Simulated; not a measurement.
Take Rh in the fcc (Cu type) structure (space group Fm-3m, No. 225; a = 3.8320 Å; relaxed with 0.1 eV smearing) as the base. Axes: x, y, z lie along the cube axes.

All numbers come from an electronic-structure code, PBE, PAW, cutoff 420 eV, no spin-orbit coupling.

Before the change:

The pressure is 0.0 GPa.

One thing is altered: uniaxial strain ε_zz = −1.50 %, all other strain components held at zero, atoms relaxed at fixed cell.

Q: What happens to the pressure?

A: The pressure (mean of the normal stresses, compression positive) goes from zero to 4.0 GPa.

Whether these cells are dynamically stable was not tested. The final runs are not spin-polarised.
